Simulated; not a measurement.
## CdSe, response to strain

Start from CdSe in the zinc blende structure (space group F-43m, No. 216).

```xyz
2
Lattice="0.0000 3.0982 3.0982 3.0982 0.0000 3.0982 3.0982 3.0982 0.0000" Properties=species:S:1:pos:R:3 pbc="T T T"
Cd     0.0000     0.0000     0.0000
Se     1.5491     1.5491     1.5491
```

Cartesian axes are those of the cell as printed.

Strains are applied to the cell and any free atomic positions relax.

All numbers come from DFT with PBE, PAW potentials and a 420 eV plane-wave cutoff, no spin-orbit coupling.

Notes on the quantities. energy relative to the base: free energy F.

```json
[
 {"uniaxial strain ε_zz (%)": "-3", "energy relative to the base (meV/atom)": "4.8"},
 {"uniaxial strain ε_zz (%)": "-2.5", "energy relative to the base (meV/atom)": "?"},
 {"uniaxial strain ε_zz (%)": "-2", "energy relative to the base (meV/atom)": "2.1"},
 {"uniaxial strain ε_zz (%)": "-1.5", "energy relative to the base (meV/atom)": "1.2"},
 {"uniaxial strain ε_zz (%)": "-1", "energy relative to the base (meV/atom)": "0.5"},
 {"uniaxial strain ε_zz (%)": "-0.5", "energy relative to the base (meV/atom)": "0.1"},
 {"uniaxial strain ε_zz (%)": "0", "energy relative to the base (meV/atom)": "0.0"}
]
```

**Question.** Fit ΔE = Aε² + Bε³ (ε in %) to the rows shown and predict the withheld row.

**Answer.** Least squares on the printed values gives A = 0.512 and B = -0.0070 meV/atom (largest residual 0.0 meV/atom); this predicts 3.3 meV/atom, and the run gives 3.3 meV/atom, in agreement.

No phonon test of stability was made.
